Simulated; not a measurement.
zinc blende MgTe, (110) cell (MgTe held in this type, which need not be the stable form), on its own PBE lattice.

```yaml
crystal:
  lattice:
    - [4.60327, 0.00000, 0.00000]
    - [0.00000, 6.51000, 0.00000]
    - [0.00000, 0.00000, 4.60327]
  atoms:
    - { symbol: Mg, position: [0.00000, 0.00000, 0.00000] }
    - { symbol: Te, position: [0.50000, 0.25000, 0.00000] }
    - { symbol: Mg, position: [0.50000, 0.50000, 0.50000] }
    - { symbol: Te, position: [0.00000, 0.75000, 0.50000] }
```

Levels used, each named beside its values: PBE (plane waves to 420 eV, PAW); PBE with spin-orbit coupling (plane waves to 420 eV, PAW); HSE06 (plane waves to 420 eV, PAW); HSE06 with spin-orbit coupling (plane waves to 420 eV, PAW). Geometries and values that name no level are of the first. Values not marked SOC have no spin–orbit coupling. Its k-point mesh 7×5×7, Fermi–Dirac width 0.01 eV. HSE06 ran on meshes of its own (4×3×4); its edges and gaps are taken over the mesh and over extra points off it, mostly where PBE has its edges.

All levels ran on one geometry.

```tsv
level	mesh	gap (eV)	valence edge over the mean potential (eV)	conduction edge (eV)
PBE	7×5×7	2.33	-0.43	1.90
HSE06	4×3×4	(withheld)	(withheld)	(withheld)
PBE+SOC	7×5×7	2.07	-0.17	1.90
HSE06+SOC	4×3×4	(withheld)	(withheld)	(withheld)
```

Task: What belongs in the gaps?

Result: 
- HSE06, gap (eV): 3.17
- HSE06, valence edge over the mean potential (eV): -0.96
- HSE06, conduction edge (eV): 2.21
- HSE06+SOC, gap (eV): 2.89
- HSE06+SOC, valence edge over the mean potential (eV): -0.67
- HSE06+SOC, conduction edge (eV): 2.21

Task: How far does the split-off band lie under the valence top at Γ?

Result: 0.84 eV (PBE+SOC), 0.91 eV (HSE06+SOC).
